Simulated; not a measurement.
## Predicting one run from its neighbours: the energy of slabs against their depth, a (100) slab of MgH2 (cut from a parent of space group no. 136; 6 atoms in the cell)

```
MgH2
1.0
    4.53356     0.00000     0.00000
    0.00000     3.02906     0.00000
    0.00000     0.00000    18.04398
Mg H
2 4
Direct
  0.00000   0.00000   0.56281
  0.50000   0.50000   0.43719
  0.30400   0.00000   0.38794
  0.19600   0.50000   0.51357
  0.80400   0.50000   0.61206
  0.69600   0.00000   0.48643
```
(The smallest cell of the table.)

Level of theory: PBE (plane waves, PAW).

Base settings: basis.ecutwfc = 30.9 Ry; kpoints.mp_grid.grid = 5 7 1; hamiltonian.xc = pbe; hamiltonian.pseudopotentials = {kind: paw} (the program's default PAW files); scf.occupations.method = fermi_dirac; scf.occupations.width = 0.0007 Ry.

The starting cell has typed, rounded lattice constants, without a prior relaxation at this level. The slab is cut from that crystal, and its faces are unrelaxed. Its lattice was rescaled by up to half a per cent.

Deep slabs follow E = 2Aγ + N·e, so a straight line through E against N gives the surface energy without a separate bulk run; a round N·e is taken off to keep the numbers short. The area A is 13.732 Å².

```
atoms N  E − N·(-651.999 eV) (eV)
-------  ------------------------
6                          0.9608
12                         0.7746
18                         0.5846
24                         0.3945
30                              ?
36                         0.0144
```

Fit the line to the 5 rows given and predict the withheld one.

Means: x̄ = 19.200, ȳ = 0.54578. Σ(x − x̄)(y − ȳ) = -16.83 and Σ(x − x̄)² = 532.8, so b = -0.03158 and a = ȳ − b·x̄ = 1.1521; γ = a/2A = 0.672 J/m² (unrelaxed) and e = -652.0306 eV per atom. The largest residual of the fitted rows is 0.0018. At x = 30 the line gives 0.2047 eV. The run gave 0.2045 eV, a miss of 0.0002 eV. The rows were chosen because the form fits them, the withheld one included, so this shows the method and is no test of the form.

Keys are those of the program.
